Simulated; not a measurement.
**Step by step: energy of configuration A over configuration B**

We look at the energy of configuration A over configuration B. The value is E(A) − E(B).

A: a slab of TiN (rock salt, Fm-3m) cut along (100), 33 atoms, square cell of 6.01 Å (36.1 Å²), symmetry P4mm, 7.7 Å thick under 16 Å of vacuum, in-plane vectors held at the crystal's; planes from bottom to top: Ti4N4 × 4 | O, its two faces unlike (dipole correction applied); added, foreign or displaced atoms, above the top plane: O bound to 1 N at 1.41 Å; partly filled levels (a metallic host or states in the gap) with PBE; spin state with PBE: run without spin.

B: a slab of TiN (rock salt, Fm-3m) cut along (100), 33 atoms, square cell of 6.01 Å (36.1 Å²), symmetry P4mm, 8.6 Å thick under 16 Å of vacuum, in-plane vectors held at the crystal's; planes from bottom to top: Ti4N4 × 3 | Ti3N4 | Ti | O, its two faces unlike (dipole correction applied); added, foreign or displaced atoms, above the top plane: O bound to 1 Ti at 1.64 Å; partly filled levels (a metallic host or states in the gap) with PBE; spin state with PBE: run without spin.

Setting: static, neutral cells (PAW) whose structures rest at the PBE level. The program runs with its default PAW set. Larger cells are relaxed from a start prepared with the learned potential CHGNet, on a coarser mesh till forces fall under 0.03 eV/Å, which some starts already meet. A dispersion term (D3(BJ), or D4 for r2SCAN) was computed beside these levels and is taken off wherever the name lacks it. Cell A has symmetry P4mm and got no random move, so less symmetric positions, which may lie lower, weren't tried. Cell B has symmetry P4mm and got no random move, so less symmetric positions, which may lie lower, weren't tried.

Total energies of the cells in eV, at zero smearing width. They compare only within one column; the weights balance every element.

```csv
cell,atoms,weight,PBE
A: TiN(100) slab with O,33,+1,-46752.93245
B: TiN(100) slab with O,33,−1,-46755.69335
```

PBE: (-46752.93245) − (-46755.69335) = 2.761 eV.

What follows from the PBE value: With equal degeneracies and no entropy terms, the ratio of A to B in equilibrium is exp(−ΔE/k_BT) with ΔE = 2.761 eV: 4.1×10^-47 at 300 K and 1.2×10^-14 at 1000 K.
